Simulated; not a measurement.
A user runs the unnamed code on a (001) slab of InAs (cut from a parent of space group no. 154; 6 atoms in the cell) and asks whether the run is sound. The aim is a self-consistent single point with DFT, PBE, plane waves, default PAW files.

Cell that was meant: a = 4.3069 Å, b = 4.3069 Å, c = 24.0978 Å, α = 90.00°, β = 90.00°, γ = 120.00°.

Part of the input:

Unnamed-code input:
```yaml
    - { symbol: As, position: [0.000000, 0.488900, 0.600810] }
    - { symbol: As, position: [0.511100, 0.511100, 0.466395] }
basis:
  ecutwfc: 30
kpoints:
  mp_grid:
    grid: [6, 6, 1]
```

Output, abridged:

```
   [... lines left out ...]
Symmetry: 1 space group operations
Space group: P1 (ITA 1), of the structure as read, at distance tolerance 7.3e-5 Å
k-points: 20 of 36 (time reversal used)
Initial density: superposition of atomic densities (neutral atoms: chi_scale 0, normalization atom), corrected by the library's trained network
Initial wavefunctions: pseudopotential atomic-orbital guess
Eigensolver: davidson
Functional: x = pbe(κ = 0.804, μ = 0.2195149727645171), c = pbe(β = 0.06672455060314922)
SCF iter   1: F=—  HF=-29234.950408 eV  |F-HF|=—  |Δ(HF+E_count)|=         —  Δρ=1.03e0  dr2=1.08e4  ethr=1.77e-3  ⟨swp⟩=1.0  Hψ=2901  notcnv=0
all-band conjugate gradients solve this SCF's bands
preconditioner: auto → LDOS
SCF iter   2: F=—  HF=-24937.480176 eV  |F-HF|=—  |Δ(HF+E_count)|=    4.30e3  Δρ=1.67e-1  dr2=5.29e2  ethr=1.77e-3  ⟨swp⟩=16.1  Hψ=9996  notcnv=0
   [... lines left out ...]
SCF iter  13: F=—  HF=-24761.296003 eV  |F-HF|=—  |Δ(HF+E_count)|=   1.39e-5  Δρ=5.02e-5  dr2=3.37e-5  ethr=4.87e-9  ⟨swp⟩=3.6  Hψ=2092  notcnv=0  defer=3
SCF iter  14: F=—  HF=-24761.295997 eV  |F-HF|=—  |Δ(HF+E_count)|=   5.90e-6  Δρ=4.83e-6  dr2=3.06e-7  ethr=4.87e-9  ⟨swp⟩=3.6  Hψ=2200  notcnv=0  defer=3
SCF iter  15: F=-24761.295997 eV  HF=-24761.295997 eV  |F-HF|=6.32e-8  |Δ(HF+E_count)|=   3.16e-8  Δρ=2.40e-6  dr2=7.85e-8  ethr=1.19e-10  ⟨swp⟩=20.1  Hψ=6799  notcnv=0
SCF 1 converged in 15 iterations: F = -24761.295997 eV  dr2 = 7.85e-8
the forces of this run sum to 4.258e-2 eV/Å along one axis, over √6 times 1.000e-2 eV/Å (the walk's relax.f_tol, or that key's default on a run that moves no …
Free energy (F): -24761.295997 eV
Internal energy: -24761.050866 eV  (E = F + TS)
E sigma→0 (E₀):  -24761.173432 eV
Entropy (-TS):   -0.245131 eV (-40.855 meV/atom)
Fermi energy:    2.111280 eV
--- Forces (eV/Å), atoms counted from 1 ---
  atom   1  In    -9.77424441    -0.86600594    -2.54045262
  atom   2  In     8.66856339    -7.03536106     1.53383124
  atom   3  In    73.53133935   -36.31938192    52.56463668
   [... lines left out ...]
  atom   6  As   -67.60473892  -113.53550367     5.17369555
--- Stress (GPa, compression-positive) ---
      -29.080204      28.285814     -41.000653
       28.285814     -16.732621      30.090131
      -41.000653      30.090131      77.680341
  P = ⅓ Tr σ = 10.6225 GPa (106.225 kbar)
  The stress holds the Pulay correction. Without it, at fixed plane waves, as pw.x and ABINIT print it: P = -755.8687 GPa
```

Problem. Is this run sound? If not, what is wrong?

Solution. The run is not sound. The fault is this: a cutoff meant in Ry typed as a bare number, read as eV. A bare number is read in the key's own unit, and eV, Ry (13.6 eV) and Ha (27.2 eV) lie far apart, so the setting ends up far from the one that was meant. To fix it, convert the value to the unit that the key expects. The run converged in 15 iterations without an error; against the sound input the free energy goes up by 1100 eV/atom and the largest force goes from 2.701 to 135.7 eV/Å.

An input that runs soundly differs in these lines (not the only fix; some lines may just follow from the change or write a value another way):
```diff
-  ecutwfc: 30
+  ecutwfc: 420.0
```

With that input, the run converged in 8 iterations: free energy E − TS (on the zero of these files) -31359.3039 eV; Fermi level (on the code's own zero) 0.68 eV; pressure averaged over the cell with its vacuum 1.63 GPa; largest force (vector length) 2.701 eV/Å (DFT, PBE, plane waves, default PAW files).

On the sound input: the starting cell was generated: these elements placed on a structure prototype, without a prior relaxation; it need not be a known phase or ordering of this composition. The slab is cut from that crystal, and its faces are unrelaxed. Its lattice was rescaled in the plane by a random factor within 2.5 % of one. Spin polarisation is off, though cut faces can carry moments; the slab shows no gap. The two faces of this cut differ, and no dipole correction was used. Forces in this geometry exceed 1 eV/Å.
